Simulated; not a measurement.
CsCl-type RbCl (model structure) was calculated with PBEsol (plane waves, PAW).

Numerical settings: plane-wave cutoff 500 eV, 8×8×8 k mesh, gaussian smearing 0.02 eV, scalar-relativistic PAW data made under PBE.

Cell (relaxed at this level):

```yaml
crystal:
  lattice:
    - [3.88712, 0.00000, 0.00000]
    - [0.00000, 3.88712, 0.00000]
    - [0.00000, 0.00000, 3.88712]
  atoms:
    - { symbol: Rb, position: [0.00000, 0.00000, 0.00000] }
    - { symbol: Cl, position: [0.50000, 0.50000, 0.50000] }
```

Q: What does this level give for the band gap?

A: 
* **band gap**: 4.94 eV (on the SCF k mesh)

Note: the relaxation could raise the start's symmetry but not lower it, so the cell can be a saddle point.

Spin–orbit coupling is not included.

Computed values are for the static lattice.

A model structure was made by putting elements into a prototype or built by hand; it is no filed structure, need not be a known phase, and can be a saddle point held by its symmetry.
